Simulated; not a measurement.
The reference is InP in the zinc blende structure (space group F-43m, No. 216).

```
CELL_PARAMETERS angstrom
      0.00000     2.95351     2.95351
      2.95351     0.00000     2.95351
      2.95351     2.95351     0.00000
ATOMIC_POSITIONS crystal
  P  0.75000 0.75000 0.75000
  In 0.00000 0.00000 0.00000
```

The other end (x = 1) is AlP in the zinc blende structure (space group F-43m, No. 216): 20.56 Å³/atom, gap 1.93 eV.

Level of theory: r2SCAN, scalar-relativistic without spin-orbit coupling.

Al replaces a fraction x of In; each row is one arrangement (x, atoms in the cell, starting space group or random), fully relaxed.

One change was made to it. Results:

The mean first-shell distances comes out as In–P 2.554 Å (end compound 2.558 Å), Al–P 2.380 Å (end compound 2.372 Å); the volume per atom shrinks by 1.47 Å³ to 24.29 Å³.

Q: Which change produced these results?
A) x(Al) = 0.75, 8 atoms, P-4m2
B) x(Al) = 0.25, 8 atoms, I-42m
C) x(Al) = 0.5, 8 atoms, I-42d
D) x(Al) = 0.75, 8 atoms, Amm2

A: B, x(Al) = 0.25, 8 atoms, I-42m. For comparison, the mean first-shell distances in the other runs: x(Al) = 0.75, 8 atoms, Amm2 gives In–P 2.509 Å (end compound 2.558 Å), Al–P 2.389 Å (end compound 2.372 Å); x(Al) = 0.75, 8 atoms, P-4m2 gives In–P 2.525 Å (end compound 2.558 Å), Al–P 2.383 Å (end compound 2.372 Å); x(Al) = 0.5, 8 atoms, I-42d gives In–P 2.553 Å (end compound 2.558 Å), Al–P 2.374 Å (end compound 2.372 Å).

Each cell is one ordered arrangement of few atoms, which overstates ordering effects compared with a random alloy. Stability against distortions was not tested.
